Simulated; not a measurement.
How the smallest direct gap on the k points sampled of SiS₂ (Ibam, No. 72) moves with the method

No measured value is used here.

```
level (code)           value (eV)  cell (Å³/atom)
---------------------  ----------  --------------
LDA                 2.58           22.82
BLYP                2.99           24.87
PBE                 3.43           32.82
PBEsol              2.93           26.16
rVV10               2.78           24.36
r²SCAN              3.61           26.53
r²SCAN+rVV10        3.43           24.33
PBE0                5.42           31.55
G0W0@PBEsol         4.99           24.57
```

At these levels the smallest gap is indirect and lower: LDA 2.46, BLYP 2.73, PBE 3.09, PBEsol 2.80, rVV10 2.45, r²SCAN 3.30, r²SCAN+rVV10 3.09, PBE0 5.01, G0W0@PBEsol 4.63 eV. Computed values are for a static lattice.  PBE and PBE0: the cell is over a tenth larger than the published one, as SiS₂ consists of chains held together largely by dispersion, which these functionals lack; their gaps belong to these swollen cells. Values are at the level's own relaxed cell; BLYP at a fixed cell, not relaxed at this level and not confirmed as the measured one; G0W0@PBEsol at the measured cell. Cutoffs and k meshes differ between the levels. The program's density-functional and Hartree–Fock values are scalar-relativistic unless marked +SOC, with PAW data made under PBE.

The program is an electronic-structure code.
